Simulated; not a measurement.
This concerns the energy of configuration A over configuration B. The value is E(A) − E(B).

Cell A: a layer of BN (P6₃/mmc), 33 atoms, hexagonal cell of 10.03 Å (87.1 Å²), symmetry P3m1 within 0.02 Å, 2.9 Å thick under 15 Å of vacuum, in-plane vectors held at the crystal's; planes from bottom to top: B16N16 | Mo, its two faces unlike (dipole correction applied); added, foreign or displaced atoms, above the top plane: Mo with no bond to the solid, its nearest contact Mo···N 2.91 Å; spin state with PBE: net moment 6.0 μB a cell, k-point mesh 3×3×1.
```xyz
33
Lattice="10.0258 0.0000 0.0000 -5.0129 8.6826 0.0000 0.0000 0.0000 17.9329" Properties=species:S:1:pos:R:3 pbc="T T T"
B      0.0008     0.0008     7.9784
N     -0.0001     1.4472     7.9815
B     -1.2531     2.1706     7.9793
N     -1.2532     3.6178     7.9763
B     -2.5065     4.3415     7.9793
N     -2.5065     5.7883     7.9815
B     -3.7586     6.5123     7.9784
N     -3.7598     7.9590     7.9875
B      2.5065     0.0000     7.9905
N      2.5065     1.4472     7.9875
B      1.2529     2.1695     7.9784
N      1.2522     3.6168     7.9597
B     -0.0008     4.3409     7.9658
N     -0.0014     5.7881     7.9597
B     -1.2544     6.5123     7.9784
N     -1.2532     7.9590     7.9875
B      5.0121     0.0008     7.9784
N      5.0131     1.4472     7.9815
B      3.7600     2.1695     7.9784
N      3.7607     3.6168     7.9597
B      2.5065     4.3356     7.9565
N      2.5065     5.7884     7.9312
B      1.2483     6.5148     7.9565
N      1.2529     7.9604     7.9597
B      7.5194     0.0009     7.9658
N      7.5194     1.4470     7.9763
B      6.2660     2.1706     7.9793
N      6.2661     3.6178     7.9763
B      5.0137     4.3409     7.9658
N      5.0143     5.7881     7.9597
B      3.7646     6.5148     7.9565
N      3.7601     7.9604     7.9597
Mo     2.5065     5.7884    10.8421
```

Cell B: a layer of BN (P6₃/mmc), 33 atoms, hexagonal cell of 10.03 Å (87.1 Å²), symmetry P3m1 within 0.02 Å, 1.7 Å thick under 16 Å of vacuum, in-plane vectors held at the crystal's; planes from bottom to top: B16N16 | Mo, its two faces unlike (dipole correction applied); added, foreign or displaced atoms, above the top plane: Mo bound to 3 B at 2.22 Å and 3 N at 2.27 Å; spin state with PBE: run without spin, k-point mesh 3×3×1.
```
CELL_PARAMETERS angstrom
     10.02585     0.00000     0.00000
     -5.01292     8.68264     0.00000
      0.00000     0.00000    17.62108
ATOMIC_POSITIONS crystal
  B  0.00011 0.00086 0.45411
  N  0.08322 0.16678 0.45426
  B  0.00000 0.25000 0.45393
  N  0.08322 0.41644 0.45426
  B  0.00011 0.49925 0.45411
  N  0.08343 0.66664 0.45563
  B  0.00134 0.75067 0.45457
  N  0.08343 0.91679 0.45563
  B  0.24999 0.00001 0.45633
  N  0.33321 0.16657 0.45563
  B  0.24914 0.24989 0.45411
  N  0.33000 0.41500 0.45305
  B  0.24914 0.49925 0.45411
  N  0.33321 0.66664 0.45563
  B  0.24999 0.74997 0.45633
  N  0.33333 0.91667 0.45715
  B  0.50003 0.00001 0.45633
  N  0.58336 0.16657 0.45563
  B  0.49933 0.24866 0.45457
  N  0.58315 0.41630 0.44806
  B  0.49698 0.49849 0.45294
  N  0.58315 0.66685 0.44806
  B  0.49933 0.75067 0.45457
  N  0.58336 0.91679 0.45563
  B  0.75075 0.00086 0.45411
  N  0.83356 0.16678 0.45426
  B  0.75075 0.24989 0.45411
  N  0.83500 0.41500 0.45305
  B  0.75151 0.49849 0.45294
  N  0.83370 0.66685 0.44806
  B  0.75151 0.75302 0.45294
  N  0.83500 0.92000 0.45305
  Mo 0.66667 0.58333 0.54691
```

Computed with an electronic-structure code (plane waves, PAW), the program's default PAW set, cutoff 420 eV, 500 eV for r2SCAN. The structures are at rest with PBE+D3(BJ), within the held lattices; other levels are single points on them. HSE06 runs on coarser k-point meshes, mended by the PBE difference between the two meshes. Neutral cells; Fermi-Dirac smearing of at most 0.05 eV in the solids, energies taken to zero width. The lattices are those relaxed with PBE+D3(BJ), so at other levels the solids can be strained, which adds to the spread. Larger cells are relaxed from a start prepared with the learned potential CHGNet, on a coarser mesh till forces fall under 0.03 eV/Å, which some starts already meet. A dispersion term (D3(BJ), or D4 for r2SCAN) was computed beside these levels and is taken off wherever the name lacks it. Static lattices, no vibrational contributions. No structure search was made; lower ones may exist. The d electrons get no Hubbard U. No search over spin orders was made beyond those shown. Cell A is magnetic while cell B was only run without spin, so a magnetic state of B may lie lower, which would make the value less negative. Values are for these cell sizes. Cell B has symmetry P3m1 within 0.02 Å and got no random move, so less symmetric positions, which may lie lower, weren't tried.

### Question
Give the value at the level r2SCAN.

### Answer
-1.87 eV for A less B, so A lies lower.

### Question
How does the value move with the functional?

### Answer
```json
[
 {"Functional": "PBE", "value (eV)": "-1.04", "less r2SCAN": "0.83"},
 {"Functional": "PBE+D3(BJ)", "value (eV)": "-1.00", "less r2SCAN": "0.87"},
 {"Functional": "HSE06", "value (eV)": "-1.66", "less r2SCAN": "0.21"}
]
```

The levels shown span 0.87 eV, from r2SCAN (-1.87) to PBE+D3(BJ) (-1.00).

The program is a first-principles code.
